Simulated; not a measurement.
OH on the 1x1 (111) surface of fcc Rh, one in a 1x1 cell, energies for each (6.4 Å²). Energies are against H2O(g) − ½ H2(g), without zero-point or thermal terms; each row is named by its start.

These are PBE (plane waves to 420 eV, PAW) values and carry that method's errors.

Model: slab of 4 Rh atoms, 6.5 Å thick at the start under the adsorbate (thin: gaps and levels are the slab's own), 12x12x1 mesh, Fermi-Dirac 0.1 eV, dipole correction, 2 atoms held, the rest relaxed; each run with such symmetry as its start has; spin where the adsorbate may keep a moment, no spin-orbit, no U, no dispersion correction.

A negative adsorption energy means that the adsorbate is more stable on the surface than in its reference. Starts that drift may end in the same place. Heights count from the host atoms within 0.3 Å of the top one.

```json
[
 {"starting site": "top Rh", "E_ads (eV)": "?", "height (Å)": "1.93", "nearest host atom (Å)": "Rh 1.93", "bonded to": "Rh", "Δ work function (eV)": "0.72", "lateral drift (Å)": "0.0", "moment (μB)": "0.0"},
 {"starting site": "hollow Rh-Rh-Rh over Rh at depth 2.2 Å", "E_ads (eV)": "0.68", "height (Å)": "1.66", "nearest host atom (Å)": "Rh 2.14", "bonded to": "2 Rh", "Δ work function (eV)": "-0.40", "lateral drift (Å)": "0.7", "moment (μB)": "–"},
 {"starting site": "hollow Rh-Rh-Rh over Rh at depth 4.4 Å", "E_ads (eV)": "0.68", "height (Å)": "1.66", "nearest host atom (Å)": "Rh 2.14", "bonded to": "2 Rh", "Δ work function (eV)": "-0.37", "lateral drift (Å)": "0.7", "moment (μB)": "–"},
 {"starting site": "bridge Rh-Rh (span 2.7 Å)", "E_ads (eV)": "0.68", "height (Å)": "1.66", "nearest host atom (Å)": "Rh 2.14", "bonded to": "2 Rh", "Δ work function (eV)": "-0.39", "lateral drift (Å)": "0.1", "moment (μB)": "–"}
]
```

**Question.** Fill in the missing entries.

**Answer.** 
- top Rh, E_ads (eV): 0.48
